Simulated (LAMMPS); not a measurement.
Interface speed of CdTe (zinc blende) against its melt at 940 K on three faces (positive: the crystal grows into the melt).

Level of theory: classical MD, pair style sw, file CdTe.sw; code LAMMPS.

```
face          speed
----  -------------
001   2.2 ± 0.1 m/s
110   3.5 ± 0.1 m/s
111   2.7 ± 0.1 m/s
```

Caution: the real compound melts congruently only under the pressure of its own vapour and loses its more volatile element when open.

Errors shown are sampling errors alone.
